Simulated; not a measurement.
# PBE against r2SCAN: GaAs, biaxial strain −1.44 %, plane normal [111], relaxed out of plane

The reference is GaAs in the zinc blende structure (space group F-43m, No. 216; a = 5.746 Å). Axes: x, y, z lie along the cube axes.

(Cell as relaxed with PBE.)

Levels (PAW): PBE (420 eV, spin-orbit coupling left out); r2SCAN (500 eV, no spin-orbit coupling).

Each level relaxes its own structure.

| base | PBE | r2SCAN |
|---|---|---|
| volume per atom | 23.71 Å³ | 22.75 Å³ |
| lattice parameter a | 5.746 Å | 5.667 Å |
| band gap | 0.16 eV | 0.96 eV |

Now apply this change: compressive biaxial strain of 1.44 % in the plane normal to [111], as in epitaxy on a mismatched substrate; the out-of-plane cell vector and the atoms relax.

```tsv
quantity	PBE	r2SCAN
ratio −ε⊥/ε∥	0.42	0.43
band gap	0.27 eV	1.07 eV
pressure (mean of the normal stresses, compression positive)	1.48 GPa	1.75 GPa
```

PBE's band gap lies 0.80 eV below r2SCAN's; PBE's pressure lies 0.27 GPa below r2SCAN's. Neither level is exact; r2SCAN is the comparison here, not a measurement.

Semilocal Kohn–Sham gaps tend to fall short of experiment. Stability against distortions was not tested. The gap of GaAs depends strongly on the level of theory: PBE makes it far smaller than r2SCAN does.
